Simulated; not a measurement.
A 95-atom cell of Ni vacancy in MnP-type NiSi, charge 0, off equilibrium (a step of a relaxation). Method: PBE, PAW (plane waves to 420 eV). 4×4×4 shifted k-points, no spin polarisation. The relaxation began from host sites. No random moves were made, so the site's symmetry is held.

```
95
Lattice="10.350 0.000 0.000 0.000 10.090 0.000 0.000 0.000 11.237" Properties=species:S:1:pos:R:3 pbc="T T T"
Ni     2.545     2.522     3.867
Ni     2.630     0.841     1.752
Ni     5.133     2.522     4.561
Si     0.927     0.841     3.279
Si     1.660     2.522     0.469
Si     3.515     0.841     5.149
Si     4.248     2.522     2.340
Ni     0.042     0.841     6.676
Ni     2.545     2.522     9.485
Ni     2.630     0.841     7.370
Ni     5.133     2.522    10.179
Si     0.927     0.841     8.897
Si     1.660     2.522     6.088
Si     3.515     0.841    10.767
Si     4.248     2.522     7.958
Ni     0.042     4.204     1.058
Ni     2.545     5.886     3.867
Ni     2.630     4.204     1.752
Ni     5.133     5.886     4.561
Si     0.927     4.204     3.279
Si     1.660     5.886     0.469
Si     3.515     4.204     5.149
Si     4.248     5.886     2.340
Ni     0.042     4.204     6.676
Ni     2.545     5.886     9.485
Ni     2.630     4.204     7.370
Ni     5.133     5.886    10.179
Si     0.927     4.204     8.897
Si     1.660     5.886     6.088
Si     3.515     4.204    10.767
Si     4.248     5.886     7.958
Ni     0.042     7.568     1.058
Ni     2.545     9.249     3.867
Ni     2.630     7.568     1.752
Ni     5.133     9.249     4.561
Si     0.927     7.568     3.279
Si     1.660     9.249     0.469
Si     3.515     7.568     5.149
Si     4.248     9.249     2.340
Ni     0.042     7.568     6.676
Ni     2.545     9.249     9.485
Ni     2.630     7.568     7.370
Ni     5.133     9.249    10.179
Si     0.927     7.568     8.897
Si     1.660     9.249     6.088
Si     3.515     7.568    10.767
Si     4.248     9.249     7.958
Ni     5.217     0.841     1.058
Ni     7.721     2.522     3.867
Ni     7.805     0.841     1.752
Ni    10.308     2.522     4.561
Si     6.102     0.841     3.279
Si     6.836     2.522     0.469
Si     8.690     0.841     5.149
Si     9.423     2.522     2.340
Ni     5.217     0.841     6.676
Ni     7.721     2.522     9.485
Ni     7.805     0.841     7.370
Ni    10.308     2.522    10.179
Si     6.102     0.841     8.897
Si     6.836     2.522     6.088
Si     8.690     0.841    10.767
Si     9.423     2.522     7.958
Ni     5.217     4.204     1.058
Ni     7.721     5.886     3.867
Ni     7.805     4.204     1.752
Ni    10.308     5.886     4.561
Si     6.102     4.204     3.279
Si     6.836     5.886     0.469
Si     8.690     4.204     5.149
Si     9.423     5.886     2.340
Ni     5.217     4.204     6.676
Ni     7.721     5.886     9.485
Ni     7.805     4.204     7.370
Ni    10.308     5.886    10.179
Si     6.102     4.204     8.897
Si     6.836     5.886     6.088
Si     8.690     4.204    10.767
Si     9.423     5.886     7.958
Ni     5.217     7.568     1.058
Ni     7.721     9.249     3.867
Ni     7.805     7.568     1.752
Ni    10.308     9.249     4.561
Si     6.102     7.568     3.279
Si     6.836     9.249     0.469
Si     8.690     7.568     5.149
Si     9.423     9.249     2.340
Ni     5.217     7.568     6.676
Ni     7.721     9.249     9.485
Ni     7.805     7.568     7.370
Ni    10.308     9.249    10.179
Si     6.102     7.568     8.897
Si     6.836     9.249     6.088
Si     8.690     7.568    10.767
Si     9.423     9.249     7.958
```

**Question.** Which atoms (counted from 1) feel the largest forces, and how much energy is released by the end of this relaxation?

**Answer.** 
```csv
atom,Fx,Fy,Fz,size (eV/Å)
Si62,0.58,0.00,0.57,0.82
Si55,0.05,-0.57,-0.30,0.65
Si87,0.05,0.57,-0.30,0.65
Si4,-0.09,0.00,-0.50,0.51
Ni32,0.00,0.39,0.04,0.39
Ni16,0.00,-0.39,0.04,0.39
```
Relaxation lowers the energy by 0.25 eV.
